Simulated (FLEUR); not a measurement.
Worked example: self-consistent single point of RbH (Fm-3m, 2 atoms in the cell) in FLEUR.

Method: FLEUR with PBEsol, all-electron FLAPW (FLEUR), scalar-relativistic valence.

The change in words: lattice scaled by 0.98. Reference geometry:
```
RbH
1.0
    0.00000     3.00408     3.00408
    3.00408     0.00000     3.00408
    3.00408     3.00408     0.00000
Rb H
1 1
Direct
  0.50000   0.50000   0.50000
  0.00000   0.00000   0.00000
```

Reference input (self-consistent single point, DFT, PBEsol, all-electron FLAPW (FLEUR), scalar-relativistic valence): Kmax = 3.8 1/bohr; GmaxXC = 15.2 1/bohr; xcFunctional = PBEs; jspins = 1; l_soc = F; mode = hist; fermiSmearingEnergy = 0.0001 Htr; mesh (inpgen div1-3) = 5 5 5; inpgen gamma flag = false; Gmax = 15.2 1/bohr; numbands = 0; maxIterBroyd = 99. This run's input differs from it in these lines:

```diff
@@ -3,5 +3,5 @@
 &input film=f /
--0.0000000000 5.6768884565 5.6768884565
-5.6768884565 -0.0000000000 5.6768884565
-5.6768884565 5.6768884565 -0.0000000000
+0.0000000000 5.5633499314 5.5633499314
+5.5633499314 0.0000000000 5.5633499314
+5.5633499314 5.5633499314 0.0000000000
 1.0
@@ -44,5 +44,5 @@
          <bravaisMatrix>
-            <row-1>    0.0000000000000000     5.6768884565000004     5.6768884565000004</row-1>
-            <row-2>    5.6768884565000004     0.0000000000000000     5.6768884565000004</row-2>
-            <row-3>    5.6768884565000004     5.6768884565000004     0.0000000000000000</row-3>
+            <row-1>    0.0000000000000000     5.5633499314000003     5.5633499314000003</row-1>
+            <row-2>    5.5633499314000003     0.0000000000000000     5.5633499314000003</row-2>
+            <row-3>    5.5633499314000003     5.5633499314000003     0.0000000000000000</row-3>
          </bravaisMatrix>
```

Output, abridged:

```
 Iteration:     1   Distance:       7.34200038 me/bohr^3
 Iteration:     2   Distance:       6.70019823 me/bohr^3
 Iteration:     3   Distance:       1.12434574 me/bohr^3
 Iteration:     4   Distance:       1.32288531 me/bohr^3
 Iteration:     5   Distance:       0.89278073 me/bohr^3
   [... 6 lines left out ...]
 Iteration:    12   Distance:       0.00029372 me/bohr^3
 Iteration:    13   Distance:       0.00058081 me/bohr^3
 Iteration:    14   Distance:       0.00002006 me/bohr^3
 Iteration:    15   Distance:       0.00000752 me/bohr^3
 Run finished successfully
 Stop message:
   Structural relaxation: Done

[file out, last iteration]
             iter=     16
[...]
          total density-effective poten   -4.8133785482E+03
          total charge density-energy d   -9.9347665269E+01
 Updated energy parameters for spin:           1
[...]
 fermi energy and band-weighting factors:
    0.352689

[...]
FERMIE:
          first approx. to ef    (T=0)  :   0.058878 htr   (energy of the highest occ. eigenvalue)
          number of occ. states  (T=0)  :         50
          first approx. to seigv (T=0)  :  -3.540546 htr
          sum of weights of occ. states :   5.000000
          sum of semicore charge        :   0.000000 e
FERHIS:  Fermi-Energy by histogram:
          bandgap                     :   0.120959 htr
   [... lines left out ...]
          charge neutrality (T=0)     :   0.000000    (zero if the highest occ. eigenvalue is "entirely" occupied)
 Direct bandgap for spin            1 :   0.12302432061483190       Htr
 ---->    free energy=                     -2980.2196681112 htr
   [... lines left out ...]
      extrapolation for T->0
 ---->    total electron energy=           -2980.2196681112 htr
 ***** TOTAL FORCES ON ATOMS *****
 TOTAL FORCE FOR ATOM TYPE=  1  X=  5.563   Y=  5.563   Z=  5.563
                       FX_TOT= 0.000000 FY_TOT= 0.000000 FZ_TOT= 0.000000
 TOTAL FORCE FOR ATOM TYPE=  2  X=  0.000   Y=  0.000   Z=  0.000
                       FX_TOT= 0.000000 FY_TOT= 0.000000 FZ_TOT= 0.000000
 Structural relaxation: Done
```

The run converged in 15 iterations. FLEUR gives forces in its relaxation mode, with a further iteration, so its stop message speaks of a relaxation. Against the reference run the free energy goes down by 1.2 meV/atom and the gap on the mesh goes from 3.274 to 3.291 eV.

The starting cell comes from a database of computed structures (which also holds hypothetical and non-ambient phases and stackings), without a prior relaxation at this level. For this run, on top of that: lattice scaled by 0.98. Values depend on the basis (sphere radii, cutoffs, local orbitals), which need not be converged.
